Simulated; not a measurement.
Consider the energy of the reaction as written. Reaction: 3 cell B → cell A. Negative: the products are lower in energy.

Cell A: a slab of composition Si3C3, 6 atoms, hexagonal cell of 3.22 Å (9.0 Å²), symmetry P-6m2, 4.6 Å thick under 16 Å of vacuum, in-plane vectors held at the given values, so it may be strained; planes from bottom to top: SiC × 3; a model cell; spin state with PBE: run without spin, k-point mesh 11×11×1.
```yaml
crystal:
  lattice:
    - [3.22439, 0.00000, 0.00000]
    - [-1.61219, 2.79240, 0.00000]
    - [0.00000, 0.00000, 20.31700]
  atoms:
    - { symbol: Si, position: [0.33333, 0.66667, 0.39188] }
    - { symbol: C, position: [0.66667, 0.33333, 0.38675] }
    - { symbol: C, position: [0.33333, 0.66667, 0.50000] }
    - { symbol: Si, position: [0.66667, 0.33333, 0.50000] }
    - { symbol: Si, position: [0.33333, 0.66667, 0.60812] }
    - { symbol: C, position: [0.66667, 0.33333, 0.61325] }
```

Cell B: a sheet of composition SiC built on SiC (3C, zinc blende, F-43m) (111), with 1 atoms on that crystal's sites, 2 atoms, hexagonal cell of 3.10 Å (8.3 Å²), symmetry P-6m2, 0.0 Å thick under 16 Å of vacuum, in-plane vectors held at the crystal's; planes from bottom to top: SiC, all atoms in one plane; spin state with PBE: run without spin, k-point mesh 11×11×1.
```yaml
crystal:
  lattice:
    - [3.09693, 0.00000, 0.00000]
    - [-1.54847, 2.68202, 0.00000]
    - [0.00000, 0.00000, 16.00000]
  atoms:
    - { symbol: Si, position: [0.33333, 0.66667, 0.50000] }
    - { symbol: C, position: [0.66667, 0.33333, 0.50000] }
```

All numbers come from an electronic-structure code, plane waves with PAW, the program's default PAW set, cutoff 420 eV, 500 eV for r2SCAN. The structures are at rest with PBE, within the held lattices; other levels are single points on them. HSE06 runs on coarser k-point meshes, mended by the PBE difference between the two meshes. Neutral cells; Fermi-Dirac smearing of at most 0.05 eV in the solids, energies taken to zero width. The lattices are those relaxed with PBE or held as stated, so at other levels the solids can be strained, which adds to the spread. A dispersion term (D3(BJ), or D4 for r2SCAN) was computed beside these levels and is taken off wherever the name lacks it. Nuclei at rest; no vibrational terms. The structures are the rest points that the relaxations reached, not proven lowest. No correction for cell size. The cells' k-point meshes differ in density, so the last digit is unsettled. Cell A has symmetry P-6m2 and got no random move, so less symmetric positions, which may lie lower, weren't tried. Cell B has symmetry P-6m2 and got no random move, so less symmetric positions, which may lie lower, weren't tried.

Task: What is the computed value (PBE)?

Result: -0.12 eV, for 3 cell B → cell A.

Task: What do the other levels give, and how wide is the spread?

Result: 
| Functional | value (eV) | less PBE |
|---|---|---|
| r2SCAN | -0.15 | -0.03 |
| HSE06 | -0.20 | -0.08 |

The levels span 0.08 eV, which is large beside the value itself. All three agree on the sign, and HSE06 gives the most negative value.
